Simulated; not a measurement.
Start of a relaxation of Au 6H (hchhhc) (a stacking that need not occur in nature):

```yaml
crystal:
  lattice:
    - [2.94007, 0.00000, 0.00000]
    - [-1.47004, 2.54618, 0.00000]
    - [0.00000, 0.00000, 14.40336]
  atoms:
    - { symbol: Au, position: [0.00000, 0.00000, 0.00000] }
    - { symbol: Au, position: [0.66667, 0.33333, 0.16667] }
    - { symbol: Au, position: [0.33333, 0.66667, 0.33333] }
    - { symbol: Au, position: [0.66667, 0.33333, 0.50000] }
    - { symbol: Au, position: [0.33333, 0.66667, 0.66667] }
    - { symbol: Au, position: [0.66667, 0.33333, 0.83333] }
```

The numbers are results of PBE (plane waves to 420 eV, PAW), not measurements. Scalar-relativistic, without spin–orbit coupling. Its k-point mesh 27×27×8, Fermi–Dirac width 0.1 eV.

Held fixed: nothing of the cell; free forces relaxed under 0.01 eV/Å.

### Question
What does it relax into, and how much energy is released?

### Answer
The energy falls by 0.008 eV, and the end has space group P-6m2, which the start had and the run cannot lower.

```yaml
crystal:
  lattice:
    - [2.91945, 0.00000, 0.00000]
    - [-1.45973, 2.52832, 0.00000]
    - [0.00000, 0.00000, 14.62167]
  atoms:
    - { symbol: Au, position: [0.00000, 0.00000, 0.00000] }
    - { symbol: Au, position: [0.66667, 0.33333, 0.16649] }
    - { symbol: Au, position: [0.33333, 0.66667, 0.33291] }
    - { symbol: Au, position: [0.66667, 0.33333, 0.50000] }
    - { symbol: Au, position: [0.33333, 0.66667, 0.66709] }
    - { symbol: Au, position: [0.66667, 0.33333, 0.83351] }
```
